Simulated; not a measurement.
Defect migration in zinc-blende InP: In vacancy, charge state -3. All values below come from PBE, PAW (plane waves to 420 eV).

64-site cell at the relaxed PBE lattice, one k-point at (0.250, 0.250, 0.250), smearing 0.05 eV, spin-restricted, no finite-size correction. No zero-point or tunnelling terms. PBE gaps are too small, and in this host the defect's levels may merge with the bands. The charge state is imposed; whether it is stable for some Fermi level was not computed. Forms of the defect that were not tried may lie lower.

Barriers: single points on a 2×2×2 k-point mesh shifted by half a step at the bands' geometries.

Relaxed starting cell (atoms counted from 1):

```
CELL_PARAMETERS angstrom
     11.92000     0.00000     0.00000
      0.00000    11.92000     0.00000
      0.00000     0.00000    11.92000
ATOMIC_POSITIONS crystal
  In 0.99971 0.99969 0.50017
  In 0.99971 0.49982 0.00017
  In 0.99927 0.50008 0.50043
  In 0.49995 0.99959 0.00018
  In 0.50005 0.99928 0.50019
  In 0.50027 0.50017 0.99959
  In 0.49973 0.49960 0.50003
  P  0.12385 0.12380 0.37198
  P  0.11086 0.11077 0.88601
  P  0.12454 0.62484 0.37483
  P  0.12486 0.62680 0.87564
  P  0.62506 0.12450 0.37479
  P  0.62691 0.12474 0.87569
  P  0.62553 0.62535 0.37560
  P  0.62721 0.62707 0.87716
  In 0.99131 0.24216 0.24253
  In 0.00670 0.24380 0.75577
  In 0.00692 0.75569 0.24401
  In 0.99334 0.75838 0.75863
  In 0.49861 0.24796 0.24817
  In 0.50030 0.24863 0.75105
  In 0.50034 0.75059 0.24893
  In 0.50032 0.75124 0.75157
  P  0.12394 0.37162 0.12414
  P  0.12461 0.37460 0.62521
  P  0.11084 0.88599 0.11070
  P  0.12496 0.87531 0.62728
  P  0.62512 0.37455 0.12480
  P  0.62556 0.37531 0.62589
  P  0.62709 0.87533 0.12530
  P  0.62705 0.87686 0.62726
  In 0.24238 0.99129 0.24256
  In 0.24399 0.00655 0.75588
  In 0.24795 0.49833 0.24826
  In 0.24881 0.50023 0.75114
  In 0.75592 0.00665 0.24413
  In 0.75849 0.99323 0.75875
  In 0.75096 0.50019 0.24904
  In 0.75148 0.50008 0.75175
  P  0.37181 0.12391 0.12418
  P  0.37461 0.12450 0.62513
  P  0.37450 0.62489 0.12481
  P  0.37536 0.62542 0.62583
  P  0.88607 0.11057 0.11078
  P  0.87539 0.12490 0.62728
  P  0.87545 0.62688 0.12535
  P  0.87681 0.62702 0.62737
  In 0.24251 0.24233 0.99157
  In 0.24797 0.24794 0.49864
  In 0.24379 0.75549 0.00683
  In 0.24867 0.75062 0.50060
  In 0.75558 0.24361 0.00684
  In 0.75076 0.24865 0.50064
  In 0.75844 0.75832 0.99382
  In 0.75130 0.75129 0.50047
  P  0.37457 0.37442 0.37475
  P  0.37456 0.37439 0.87589
  P  0.37435 0.87535 0.37458
  P  0.37314 0.87513 0.87562
  P  0.87559 0.37418 0.37467
  P  0.87538 0.37292 0.87564
  P  0.87545 0.87515 0.37333
  P  0.89270 0.89236 0.89289
```
Cell charge -3.

End state 1 differs by these moves (Å; atoms that move under 0.08 Å are left out):

```tsv
atom	element	Δx	Δy	Δz
1	In	-0.10	-0.09	-0.08
2	In	-0.07	0.10	0.11
3	In	0.09	0.06	-0.07
9	P	0.16	0.16	-0.12
10	P	-0.17	0.13	-0.16
16	In	0.10	0.09	0.09
17	In	-0.09	0.07	-0.06
18	In	0.00	2.83	-2.83
19	In	0.08	-0.11	-0.10
26	P	0.00	-0.31	0.31
33	In	0.05	-0.11	-0.08
34	In	-0.05	0.08	0.11
36	In	0.00	-0.16	0.16
37	In	-0.09	0.06	-0.09
38	In	0.09	0.09	-0.06
44	P	-0.13	0.14	0.18
46	P	0.21	0.18	0.22
48	In	0.08	0.09	0.12
51	In	-0.08	-0.12	-0.09
52	In	-0.05	0.07	-0.06
54	In	0.00	-0.18	0.18
55	In	0.05	0.06	-0.07
62	P	0.12	-0.18	-0.14
63	P	-0.20	-0.21	-0.18
```

Task: Estimate the forward and backward barriers to end state 1 that PBE, PAW returns for this input.

Result: forward 1.61 eV, backward 1.61 eV; at the saddle point atom 18 has neighbours P at 2.49, P at 2.76, P at 2.80, P at 3.03, P at 3.06 Å. The program found a first-order saddle point.
